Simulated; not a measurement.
```xyz
40
Lattice="4.2977 -0.0004 0.1415 4.2970 6.0794 0.1982 3.4299 1.2783 26.7794" Properties=species:S:1:pos:R:3 pbc="T T T"
Cu     7.6780     5.6999     3.5848
Cu     5.6023     4.3342     0.2921
Cu     7.5574     5.7908     7.7115
Cu     5.4801     2.7767     5.2996
Cu     7.3997     5.7602    12.0318
Cu     5.3388     2.7302     9.6138
Cu     7.2109     7.2231    17.0568
Cu     5.1850     2.5765    13.7370
I      3.4073     1.3344     1.3850
I      5.5386     4.2959     3.1256
I      3.3252     1.2701     5.3904
I      5.4118     4.2775     7.4971
I      3.1850     1.2165     9.6591
I      5.2575     4.2572    11.7614
I      3.0228     1.1652    14.0292
I      5.1006     4.2550    15.7654
C      7.1712     2.6950    18.1419
C      7.1729     5.6686    18.1941
C      4.9739     1.1325    19.5776
C      9.2723     4.1669    19.7153
C      7.0698     5.6799    21.2569
C      7.0705     2.6263    21.2386
C      9.1686     4.1467    22.8310
C      9.1683     7.1738    22.8741
C      6.9672     2.6043    24.3568
C      6.9683     5.6457    24.3524
C      9.0648     7.1844    25.9543
C      9.0686     4.0790    25.9073
Ti     7.1208     1.1287    19.6991
Ti     7.1224     4.1688    19.6731
Ti     5.0203     2.6778    18.1728
Ti     9.3178     5.6967    18.3600
Ti     7.0209     4.1412    22.7397
Ti    11.3172     7.1789    22.9224
Ti     9.2182     5.6737    21.3527
Ti     4.9201     2.6323    21.1871
Ti    11.2183     7.1661    25.9331
Ti     6.9227     4.1072    25.7359
Ti     4.8193     2.5997    24.2576
Ti     9.1184     5.6446    24.3731
```

The first 16 atoms are the substrate (CuI-zb), the rest the film (TiC-rs).

These are PBE (plane waves to 420 eV, PAW) values and carry that method's errors. No spin–orbit coupling; the runs are not spin-polarised; PBE gaps are too small against experiment. Its k-point mesh 7×4×1, Fermi–Dirac width 0.05 eV.

Q: Describe the bonding at the interfaces and give the barriers.

A: A periodic stack without vacuum, rock-salt TiC (1 1 0) on zinc-blende CuI (1 1 0) (film strained to the substrate, started from cuts of the bulks and a machine-learned relaxation; slabs Cu8I8 and C12Ti12, which can lie off the formulas): substrate slab Cu8I8, film C12Ti12, surface cells [[0, -1], [1, -1]] and [[1, 0], [1, 2]], film strained by -0.8 and -0.8 %, outermost planes CuI/CuI and CTi/CTi as cut, which need not be the usual terminations and can put a slab off its formula.
- interface area: 26.1 Å²
- period: 26.64 Å
- heights between the nearest atoms of the two slabs at the two interfaces: 1.13 and 1.13 Å
- Cu–Ti contacts across the interfaces within 1.22 times the sum of covalent radii: 10, mean 2.87 Å
- C–Cu contacts across the interfaces within 1.22 times the sum of covalent radii: 4, mean 1.93 Å
- I–Ti contacts across the interfaces within 1.22 times the sum of covalent radii: 4, mean 2.86 Å
- hole barrier (PBE): 0.31 eV
- electron barrier (PBE): 0.79 eV
